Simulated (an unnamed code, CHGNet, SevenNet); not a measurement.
How the volume per atom of Ge2Sb2Te5 (P-3m1, No. 164; start mp-3534) moves with the method

No measured value is used here.

```tsv
level (code)	value (Å³/atom)
CHGNet-r²SCAN (CHGNet)	31.80
SevenNet-0 (SevenNet)	31.80
LDA (unnamed code)	28.34
PBE (unnamed code)	31.59
PBEsol (unnamed code)	29.06
PBE-D3(BJ) (unnamed code)	30.06
PBE-D4 (unnamed code)	29.89
```

CHGNet-r²SCAN, SevenNet-0, LDA, PBE, PBEsol, PBE-D3(BJ), PBE-D4: the relaxation could not lower the start's symmetry, so the cell can be a saddle point above a distorted one. The unnamed code's density-functional and Hartree–Fock values are scalar-relativistic unless marked +SOC, with PAW data made under PBE.

PBE-D3(BJ), PBE-D4: in the relaxed cell an interatomic distance lies near a switch of the dispersion term, which can move the cell and so its volume.

Machine-learned potentials (CHGNet-r²SCAN, SevenNet-0) are trained on DFT data, which may include these solids.

A start named mp-… is a Materials Project structure, which can be a computed phase never made.

The unnamed code is a program for electronic structure.
